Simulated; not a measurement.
Base system: KF in the rock salt structure (space group Fm-3m, No. 225).

```xyz
2
Lattice="0.0000 2.7104 2.7104 2.7104 0.0000 2.7104 2.7104 2.7104 0.0000" Properties=species:S:1:pos:R:3 pbc="T T T"
K      0.0000     0.0000     0.0000
F      2.7104     2.7104     2.7104
```

Cartesian axes are those of the cell as printed.

Level of theory: PBE, PAW, 420 eV (spin-orbit coupling left out).

Before the change:

| Quantity | Value |
|---|---|
| Gap character | direct at Γ |
| Electron mass | 0.55 mₑ (at Γ) |
| Pressure | 0.00 GPa |

It is then changed as follows: the cell is compressed by 3.00 % along z with no lateral relaxation; the atoms relax in the strained cell.

Question: What does the calculation give for the energy relative to the base, gap character, electron mass and pressure after the change?

Answer: The energy goes up by 3.8 meV/atom; the gap character stays direct at Γ; the electron mass goes from 0.55 mₑ (at Γ) to 0.57 mₑ along z, 0.54 mₑ across (at Γ); the pressure (mean of the normal stresses, compression positive) goes from zero to 1.03 GPa.

Effective masses come from finite differences of ±0.01 Å⁻¹. Whether these cells are dynamically stable was not tested. Labels are those of the standard path for the cell's own space group.
